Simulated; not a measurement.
AlAs under load (space group Imm2), r2SCAN with spin-orbit coupling, rigid bands. Condition of this run: uniaxial stress along [110] of 2 GPa (compression positive) (the target of the relaxation). Band gap 1.61 eV, N_c = 1.19e19 cm⁻³ and N_v = 1.04e19 cm⁻³ at 300 K, conductivity masses along y (a = (-0.02, 2.82, 2.86) Å; b = (2.82, -0.02, 2.86) Å; c = (2.79, 2.79, 0.00) Å) of 0.381 mₑ (electrons) and 0.365 mₑ (holes). Take k_BT = 0.02585 eV.

Question: A film of it is 5 nm thick, with its normal along the direction named. Estimate the confinement energies in an infinite well.

Answer: ħ²π²/(2m t²) = 0.376 eV·nm²/(m/mₑ × t²) gives 39.5 meV for electrons and 41.2 meV for holes, so the gap would widen to about 1.69 eV. Finite barriers and nonparabolic bands lower this, and with several valleys or bands the heaviest mass along the normal sets the lowest level, not this average.

Question: What thermal injection velocity √(2k_BT/πm) limits a ballistic channel along the direction named?

Answer: 8.72e6 cm/s for electrons and 8.91e6 cm/s for holes, a ratio of √(m_h/m_e) = 0.979, for dilute carriers.

Question: What built-in voltage has an abrupt junction with N_A = 1e17 and N_D = 1e17 cm⁻³, all dopants ionised?

Answer: V_bi = E_g/e − (k_BT/e) ln(N_c N_v/(N_A N_D)) = 1.61 − 0.02585 × 9.42 = 1.37 V, for the computed gap.

Rigid bands with the computed gap; masses take one relaxation time for all states.
